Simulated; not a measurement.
Pb: response to strain

Take Pb in the fcc (Cu type) structure (space group Fm-3m, No. 225; a = 4.934 Å; relaxed with 0.1 eV smearing) as the base. Axes: x, y, z lie along the cube axes.

Strains are applied to the cell and any free atomic positions relax; under biaxial strain the out-of-plane vector relaxes too.

The values are results of PBEsol (plane waves to 420 eV, PAW, no SOC), not measurements.

```csv
"biaxial strain, plane normal [001], relaxed out of plane (%)",out-of-plane strain (%)
0,0.00
0.5,-0.75
1,-1.50
1.5,?
2,-3.03
2.5,-3.82
3,-4.62
```

Question: Fit ε⊥ = −νε + γε² (strains in %) to the rows shown and predict the withheld row.

Answer: Least squares on the printed values gives ν = 1.48 (the biaxial Poisson response) and γ = -0.021 (largest residual 0.01 %); this predicts -2.26 %, and the run gives -2.25 %, in agreement.

No phonon test of stability was made.

The program is a quantum-chemistry and plane-wave code.
